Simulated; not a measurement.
**BaHfO3, response to strain**

Take BaHfO3 in the cubic perovskite structure (space group Pm-3m, No. 221; a = 4.206 Å) as the base. Axes: x, y, z lie along the cube axes.

Strains are applied to the cell and any free atomic positions relax; under biaxial strain the out-of-plane vector relaxes too.

All numbers come from Kohn–Sham DFT with the PBE functional, run with PAW and 420 eV plane waves, without spin-orbit coupling.

Notes on the quantities. in-plane stress: mean in-plane stress (compression positive).

| variant | band gap | in-plane stress | ratio −ε⊥/ε∥ | smallest direct gap |
|---|---|---|---|---|
| base | 3.62 eV | – | – | 3.76 eV |
| biaxial strain −3.00 %, plane normal [001], relaxed out of plane | 3.57 eV | [?] | 0.56 | 3.66 eV |
| biaxial strain −2.40 %, plane normal [001], relaxed out of plane | 3.58 eV | +9.5 GPa | 0.55 | 3.68 eV |
| biaxial strain −1.80 %, plane normal [001], relaxed out of plane | 3.59 eV | +6.9 GPa | 0.54 | 3.70 eV |
| biaxial strain −1.20 %, plane normal [001], relaxed out of plane | 3.60 eV | +4.4 GPa | [?] | 3.72 eV |
| biaxial strain −0.60 %, plane normal [001], relaxed out of plane | 3.61 eV | +2.1 GPa | – | 3.74 eV |

**Question.** Some entries are withheld; estimate them.

**Answer.** 
- biaxial strain −3.00 %, plane normal [001], relaxed out of plane, in-plane stress: +12.3 GPa
- biaxial strain −1.20 %, plane normal [001], relaxed out of plane, ratio −ε⊥/ε∥: 0.53

Spin-orbit coupling, missing from the scalar runs, can matter with Hf. Whether these cells are dynamically stable was not tested.
